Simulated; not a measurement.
# Reaction energies between solids

Each row is products less reactants, as written. Values in eV.

All numbers come from an electronic-structure code, plane waves with PAW, its PAW set soft_1, cutoff 420 eV, 500 eV for r2SCAN. The structures are at rest with PBE+D3(BJ); other levels are single points on them. HSE06 runs on coarser k-point meshes, mended by the PBE difference between the two meshes. Some cells are metallic or hold partly filled levels, where a hybrid on a coarse mesh is less sure. Neutral cells; Fermi-Dirac smearing of at most 0.10 eV in the solids, energies taken to zero width. The lattices are those relaxed with PBE+D3(BJ), so at other levels the solids can be strained, which adds to the spread. Larger cells are relaxed from a start prepared with the learned potential CHGNet, on a coarser mesh till forces fall under 0.03 eV/Å, which some starts already meet. A dispersion term (D3(BJ), or D4 for r2SCAN) was computed beside these levels and is taken off wherever the name lacks it. Space groups of crystals are read within 0.01 Å. Static lattices, no vibrational contributions. Cells are local rest points, mostly with their start's symmetry. The runs are scalar-relativistic, without spin-orbit coupling. † marks rows with a model cell or a structure that isn't matched here to a measured phase.

| system | PBE | PBE+D3(BJ) | r2SCAN | r2SCAN+D4 | HSE06 |
|---|---|---|---|---|---|
| 12 BP (zinc blende) → 10 P (black phosphorus) + 2 B6P (R-3m) † | 6.41 | 7.04 | 7.46 | 7.75 | 7.62 |
| SnS2 (CdI2 type) → SnS (Pnma) + S (Fddd) | 0.23 | 0.29 | 0.50 | 0.52 | 0.41 |
| S (Fddd) + Sn (white tin) → SnS (Pnma) | -0.97 | ___ | -1.07 | -1.10 | -1.00 |
| B (R-3m) + As (R-3m) + 6 Si (diamond) → Si6BAs (I-42m) † | 0.04 | -0.01 | -0.10 | -0.13 | -0.09 |

Complete the blanks.


- S (Fddd) + Sn (white tin) → SnS (Pnma), PBE+D3(BJ): -1.04
